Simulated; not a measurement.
We look at the strain energy of BaTiO3, cell A over cell B. The value is E(A) − E(B), in meV per atom.

A: BaTiO3 (P4mm), 5 atoms in the cell, strained: lattice held at the given values; spin state with PBE: run without spin, k-point mesh 7×7×7 on the run's own vectors.
```yaml
crystal:
  lattice:
    - [4.07019, 0.00000, 0.00000]
    - [0.00000, 4.07019, 0.00000]
    - [0.00000, 0.00000, 4.01426]
  atoms:
    - { symbol: Ba, position: [0.50000, 0.50000, 0.58141] }
    - { symbol: Ti, position: [0.00000, 0.00000, 0.09583] }
    - { symbol: O, position: [0.00000, 0.50000, 0.06458] }
    - { symbol: O, position: [0.50000, 0.00000, 0.06458] }
    - { symbol: O, position: [0.00000, 0.00000, 0.55359] }
```

B: BaTiO3 (P4mm), 5 atoms in the cell, strained: lattice held at the given values; spin state with PBE: run without spin, k-point mesh 8×8×7 on the run's own vectors.
```yaml
crystal:
  lattice:
    - [3.99038, 0.00000, 0.00000]
    - [0.00000, 3.99038, 0.00000]
    - [0.00000, 0.00000, 4.10266]
  atoms:
    - { symbol: Ba, position: [0.50000, 0.50000, 0.58522] }
    - { symbol: Ti, position: [0.00000, 0.00000, 0.10212] }
    - { symbol: O, position: [0.00000, 0.50000, 0.06239] }
    - { symbol: O, position: [0.50000, 0.00000, 0.06239] }
    - { symbol: O, position: [0.00000, 0.00000, 0.54786] }
```

All numbers come from an electronic-structure code, plane waves with PAW, its PAW set soft_1, cutoff 420 eV, 500 eV for r2SCAN. The structures are at rest with PBE, within the held lattices; other levels are single points on them. HSE06 runs on coarser k-point meshes, mended by the PBE difference between the two meshes. Neutral cells; Fermi-Dirac smearing of at most 0.05 eV in the solids, energies taken to zero width. The lattices are those relaxed with PBE or held as stated, so at other levels the solids can be strained, which adds to the spread. A dispersion term (D3(BJ), or D4 for r2SCAN) was computed beside these levels and is taken off wherever the name lacks it. Nuclei at rest; no vibrational terms. Both cells keep the P4mm symmetry of their start, with the polarisation along c. In A, which is wider in the plane than along c, a polarisation in the plane may lie lower and was not tried, so the values compare these two P4mm states only. Spin-orbit coupling is left out.

Levels: PBE, LDA, RPBE, r2SCAN, HSE06, HSE06+D3(BJ).

Question: Say for each level which of the two is the more stable.

Answer: BaTiO3 (P4mm) (B): PBE (8), LDA (25), r2SCAN (13), HSE06 (18), HSE06+D3(BJ) (24); too close to call: RPBE (2) (values in meV/atom; within 2 meV/atom of zero counts as too close to call). The levels span 23 meV/atom, from RPBE (2) to LDA (25).
